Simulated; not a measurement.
PtTe2: response to strain

Consider PtTe₂ (space group P-3m1, No. 164; a = 4.0526 Å, c = 5.0969 Å; layered; relaxed with 0.1 eV smearing). Axes: x lies along a and z along c of the hexagonal cell.

Strains are applied to the cell and any free atomic positions relax; under biaxial strain the out-of-plane vector relaxes too.

Method: DFT with PBE-D3(BJ), PAW potentials and a 420 eV plane-wave cutoff, scalar-relativistic without spin-orbit coupling.

Candidates:
(a) biaxial strain −2.50 %, plane normal [001], relaxed out of plane
(b) biaxial strain −1.50 %, plane normal [001], relaxed out of plane
(c) biaxial strain −2.00 %, plane normal [001], relaxed out of plane
(d) biaxial strain +1.50 %, plane normal [001], relaxed out of plane

**Question.** Order them by out-of-plane strain, lowest first.

**Answer.** (d) biaxial strain +1.50 %, plane normal [001], relaxed out of plane (-1.74 %), (b) biaxial strain −1.50 %, plane normal [001], relaxed out of plane (+1.82 %), (c) biaxial strain −2.00 %, plane normal [001], relaxed out of plane (+2.44 %), (a) biaxial strain −2.50 %, plane normal [001], relaxed out of plane (+3.08 %)

Stability against distortions was not tested. All final runs are without spin polarisation.
